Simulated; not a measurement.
**A self-consistent single point of CaC₂ (C2/c, 6 atoms in the cell) with the unnamed code**

Level of theory: PBEsol, PAW files made with PBE (plane waves; the unnamed code).

Input as run:

Unnamed-code input:
```yaml
# CaC2
crystal:
  lattice:
    - [3.34465900, -2.11083900, 0.00000000]
    - [3.34465900, 2.11083900, 0.00000000]
    - [-2.22919800, 0.00000000, 7.14948300]
  atoms:
    - { symbol: Ca, position: [0.17452000, 0.82548000, 0.75000000] }
    - { symbol: Ca, position: [0.82548000, 0.17452000, 0.25000000] }
    - { symbol: C, position: [0.42071000, 0.13967000, 0.56012000] }
    - { symbol: C, position: [0.57929000, 0.86033000, 0.43988000] }
    - { symbol: C, position: [0.86033000, 0.57929000, 0.93988000] }
    - { symbol: C, position: [0.13967000, 0.42071000, 0.06012000] }
kpoints:
  mp_grid: { grid: [5, 5, 3] }
hamiltonian:
  xc: pbesol
  pseudopotentials: { paw: { folder: ./paw }, kind: paw }
scf:
  occupations: { method: fixed }
output:
  forces: true
  eigenvalues: true
  stress: true
```

Output, abridged:

```
WARN basis.ecutwfc = 420 eV, the default
WARN dft: RAYON_NUM_THREADS=1 ignored (pool sized by the plan → 1); use --threads N
Pseudopotentials: kind: paw
Pseudopotential: Ca, paw, valence charge 10
Pseudopotential: C, paw, valence charge 4
Crystal: 6 atoms, lattice volume = 100.951 Å³
Basis set: ecut = 420 eV, 1967 PW (Γ), exchange–correlation on 54×54×108 points (8 copies of the dense FFT grid, shifted against one another)
Bands: 24, of which v1, the nominal top of the filled ones, is band 18 counted from 1 (17 counted from 0)
Symmetry: 4 space group operations
Space group: C2/c (ITA 15), of the structure as read, at distance tolerance 4.7e-5 Å
k-points: 24 of 75
PAW frozen core: Ca, regenerated for the run's functional, and the local potential with it
PAW frozen core: C, regenerated for the run's functional, and the local potential with it
Initial density: superposition of atomic densities (chi_scale 0.1, normalization cell, long waves kept (reshape's long-wave potential 0.00 eV rms))
Initial wavefunctions: pseudopotential atomic-orbital guess
Eigensolver: davidson
Functional: x = pbesol(κ = 0.804, μ = 0.12345679012345678), c = pbesol(β = 0.046)
SCF iter   1: F=—  HF=-4575.555168 eV  |F-HF|=—  |Δ(HF+E_count)|=         —  Δρ=7.63e-2  dr2=5.13e0  ethr=3.10e-3  ⟨swp⟩=4.2  Hψ=2338  notcnv=0  defer=76
all-band conjugate gradients solve this SCF's bands
preconditioner: auto → Resta (q_TF=auto, 2.298 Å⁻¹)
SCF iter   2: F=—  HF=-4573.998295 eV  |F-HF|=—  |Δ(HF+E_count)|=    1.56e0  Δρ=3.41e-2  dr2=8.70e-1  ethr=3.10e-3  ⟨swp⟩=2.0  Hψ=1108  notcnv=0  defer=56
SCF iter   3: F=—  HF=-4573.717775 eV  |F-HF|=—  |Δ(HF+E_count)|=   2.81e-1  Δρ=7.18e-3  dr2=4.64e-2  ethr=2.42e-3  ⟨swp⟩=2.3  Hψ=878  notcnv=0  defer=86
SCF iter   4: F=—  HF=-4573.717577 eV  |F-HF|=—  |Δ(HF+E_count)|=   1.97e-4  Δρ=1.37e-3  dr2=2.17e-3  ethr=1.29e-4  ⟨swp⟩=3.0  Hψ=939  notcnv=0  defer=96
SCF iter   5: F=—  HF=-4573.718871 eV  |F-HF|=—  |Δ(HF+E_count)|=   1.29e-3  Δρ=3.40e-4  dr2=1.33e-4  ethr=6.02e-6  ⟨swp⟩=2.1  Hψ=780  notcnv=0  defer=96
SCF iter   6: F=—  HF=-4573.718982 eV  |F-HF|=—  |Δ(HF+E_count)|=   1.11e-4  Δρ=4.60e-5  dr2=1.87e-6  ethr=3.69e-7  ⟨swp⟩=2.4  Hψ=838  notcnv=0  defer=96
SCF iter   7: F=—  HF=-4573.718989 eV  |F-HF|=—  |Δ(HF+E_count)|=   7.21e-6  Δρ=8.64e-6  dr2=5.45e-8  ethr=2.78e-10  ⟨swp⟩=14.9  Hψ=4239  notcnv=0
SCF iter   8: F=-4573.718989 eV  HF=-4573.718989 eV  |F-HF|=9.09e-10  |Δ(HF+E_count)|=   3.50e-8  Δρ=1.67e-6  dr2=2.37e-9  ethr=1.51e-10  ⟨swp⟩=2.0  Hψ=2020  notcnv=0
SCF 1 converged in 8 iterations: F = -4573.718989 eV  dr2 = 2.37e-9
SCF converged after 8 iterations
Free energy (F): -4573.718989 eV
Harris-Foulkes:  -4573.718989 eV  (|F-HF|=9.09e-10)
Internal energy: -4573.718989 eV  (E = F + TS)
E sigma→0 (E₀):  -4573.718989 eV
Fermi energy:    3.947205 eV
--- Per-component energies (eV) ---
  E_band       = -321.352595
  E_kinetic    = 836.931527
  E_local      = -1949.741963  (includes V_loc(G=0)·N_el)
  E_nonlocal   = 280.733880
  E_hartree    = 612.096126
  E_xc         = -434.052818
  E_vxc        = -539.030960  (∫ρ·V_xc dr)
  E_paw        = -2070.335945  (= ΣΔE_a)
  E_vpaw       = -174.436990  (= ΣTr[D̂ρ^β])
  E_aug_tail   = 0.000054  (compensation charges beyond the density's cutoff)
  E_ewald      = -1849.671841
  E_core_change = 0.321991  (= ΣΔE_core)
  E_smearing   = -0.000000  (= −TS)
  E_closure    = 0.000000  (closes the sum)
  Σ components = -4573.718989   (vs F -4573.718989, Δ=0.00e0)
--- Forces (eV/Å), atoms counted from 1 ---
  atom   1  Ca     0.00000000    -0.11764362     0.00000000
  atom   2  Ca    -0.00000000     0.11764362    -0.00000000
  atom   3  C     -0.09218850    -0.48338420    -0.41994046
  atom   4  C      0.09218850     0.48338420     0.41994046
  atom   5  C      0.09218850    -0.48338420     0.41994046
  atom   6  C     -0.09218850     0.48338420    -0.41994046
  max |Σ_I F_I| component: 0.00e0 eV/Å
--- Stress (GPa, compression-positive) ---
       -3.771309       0.000000      -0.425913
        0.000000      -5.736540       0.000000
       -0.425912       0.000000      -5.121258
  P = ⅓ Tr σ = -4.8764 GPa (-48.764 kbar)
  The stress holds the Pulay correction. Without it, at fixed plane waves, as pw.x and ABINIT print it: P = -5.0025 GPa
--- Band table (eV; the first three rows and the last of 24) ---
  k-point 0: bands = ["-34.5447", "-34.5386", "-15.7446", "-15.6366", "-15.5835", "-15.5793", "-15.5750", "-15.5716", "-8.2032", "-7.8580", "-0.1052", "1.5789", "1.9929", "2.8834", "3.1114", "3.1194", "3.4251", "3.6139", "7.0563", "7.8577", [...]
  k-point 1: bands = ["-34.5431", "-34.5401", "-15.7174", "-15.6631", "-15.5830", "-15.5791", "-15.5748", "-15.5744", "-8.1193", "-7.9469", "0.1983", "0.9578", "2.2214", "2.6468", "3.0688", "3.3987", "3.4845", "3.6601", "7.3334", "8.0758", "8.1996", [...]
  k-point 2: bands = ["-34.5420", "-34.5367", "-15.7295", "-15.6437", "-15.6150", "-15.6086", "-15.5865", "-15.5784", "-8.0896", "-7.8574", "0.1066", "1.1180", "1.6391", "2.7454", "2.9285", "3.2490", "3.4337", "3.7160", "7.7255", "7.8422", "8.4181", [...]
  k-point 23: bands = ["-34.5332", "-34.5320", "-15.7142", "-15.7083", "-15.6464", "-15.6379", "-15.6227", "-15.6183", "-7.8473", "-7.8116", "0.6110", "0.8147", "1.6585", "1.9542", "2.4484", "2.5605", "3.5157", "3.5836", "7.2186", "8.4383", [...]
```

The run converged in 8 iterations.

The starting cell comes from a database of computed structures (which also holds hypothetical and non-ambient phases and stackings), without a prior relaxation at this level. Its lattice was rescaled by a random factor within 2.5 % of one. With a pressure of about -5 GPa the cell is away from its equilibrium volume at this level. The unnamed code's pressure includes its estimate of the finite-basis (Pulay) stress. Another mesh or the band path of this cell gives a smaller gap, so a gap read off this run's k-points is not converged in the mesh.
